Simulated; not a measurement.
Defect migration in rock-salt MgO: O vacancy, charge state +2. The step: one O atom jumps into the vacancy from a nearby O site; the atom moves 2.86 Å along (0.00, 0.48, 0.48) of the unit cell; the moving atom starts with neighbours 2 Mg at 2.09, 2 Mg at 2.13, 2 Mg at 2.18 Å and ends with 2 Mg at 2.09, 2 Mg at 2.13, 2 Mg at 2.18 Å. DFT values are from the program (plane-wave PAW, 420 eV unless said) in a cell of 64 host sites, spin-restricted, static, with no finite-size correction. The charge state is imposed; whether it is stable for some Fermi level was not computed. Forms of the defect that were not tried may lie lower. For the PBE band: the saddle point's order was not checked, and it lies on a symmetry element of the cell, where a band can be held.

```
Level                                                              Forward barrier (eV)  Cost of the band or of the saddle's single point
-----------------------------------------------------------------  --------------------  ------------------------------------------------
CHGNet universal potential (has no charge state), its own band                     2.00                                                 -
PBE, the Γ point alone, band relaxed                                               2.06                            roughly 4 core-minutes
PBE, a 2×2×2 k-point mesh shifted by half a step, same geometries                  2.12                      very roughly 50 core-seconds
r2SCAN at 500 eV, the Γ point alone, same geometries                               2.13            about 24 core-seconds (a rough figure)
HSE06, Γ point alone, same geometries                                              2.06           about 110 core-seconds (a rough figure)
```

The program is a code for electronic structure.
